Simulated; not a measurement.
## fcc La (1 1 1) on silicon (1 1 1) (film strained to the substrate, started from cuts of the bulks and a machine-learned relaxation)

A periodic stack without vacuum, fcc La (1 1 1) on silicon (1 1 1) (film strained to the substrate, started from cuts of the bulks and a machine-learned relaxation): substrate slab Si10, film La3, surface cells [[0, -1], [1, -1]] and [[0, -1], [1, -1]], film strained by +3.5 and +3.5 %, outermost planes Si/Si and La/La as cut, which need not be the usual terminations and can put a slab off its formula.

The start was prepared with a machine-learned potential, and the result is one local minimum, with the in-plane cell held and forces under 0.04 eV/Å; the film can end far from its bulk form.

Calculation: PBE (plane waves to 420 eV, PAW). Spin–orbit coupling is left out; the runs are not spin-polarised; PBE gaps are too small against experiment. Its k-point mesh 9×9×1, Fermi–Dirac width 0.05 eV.

* **interface area**: 13.0 Å²
* **period**: 24.06 Å
* **gaps between the outermost planes at the two interfaces**: 2.22 and 2.16 Å
* **La–Si contacts across the interfaces within 1.22 times the sum of covalent radii**: 10, mean 3.30 Å
* **hole barrier (PBE)**: 0.46 eV
* **electron barrier (PBE)**: 0.15 eV

```yaml
crystal:
  lattice:
    - [3.86787, 0.00006, -0.01311]
    - [1.93411, 3.34793, 0.12947]
    - [-1.85537, 0.14584, 24.09120]
  atoms:
    - { symbol: Si, position: [0.09038, 0.09140, 0.07983] }
    - { symbol: Si, position: [0.73499, 0.76913, 0.04659] }
    - { symbol: Si, position: [0.51265, 0.37932, 0.21072] }
    - { symbol: Si, position: [0.15780, 0.05679, 0.17858] }
    - { symbol: Si, position: [0.93449, 0.66810, 0.34197] }
    - { symbol: Si, position: [0.57921, 0.34575, 0.30925] }
    - { symbol: Si, position: [0.35483, 0.95816, 0.47271] }
    - { symbol: Si, position: [0.00002, 0.63553, 0.44047] }
    - { symbol: Si, position: [0.77840, 0.24687, 0.60785] }
    - { symbol: Si, position: [0.42024, 0.92586, 0.57061] }
    - { symbol: La, position: [0.50627, 0.88298, 0.69994] }
    - { symbol: La, position: [0.92255, 0.17698, 0.83182] }
    - { symbol: La, position: [0.34057, 0.46659, 0.95685] }
```
